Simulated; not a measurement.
The parent structure is Fe in the bcc (W type) structure (space group Im-3m, No. 229; a = 2.787 Å; ferromagnetic; relaxed with 0.1 eV smearing). Axes: x, y, z lie along the cube axes.

Calculations: PBEsol, PAW, 420 eV (without spin-orbit coupling).

One thing is altered: uniaxial stress, 5 GPa compression along z, with the cell and atoms free to relax against it.

Q: What happens to the mean lateral Poisson ratio?

A: The mean lateral Poisson ratio comes out as 0.36.

Q: Estimate the effect on the energy relative to the base.

A: The energy increases by 3.8 meV/atom.

Q: How does this affect the secant Young's modulus along z?

A: The secant Young's modulus along z is 220 GPa.

The magnetic state is the one reached from the starting moments; the real material's order can differ, and small cells can't hold many antiferromagnetic ones. Load acts through the strain it causes; cell and atoms are relaxed under it. Stability under load was not tested beyond the relaxation. The base started in Fmmm and relaxed to Im-3m at this level.
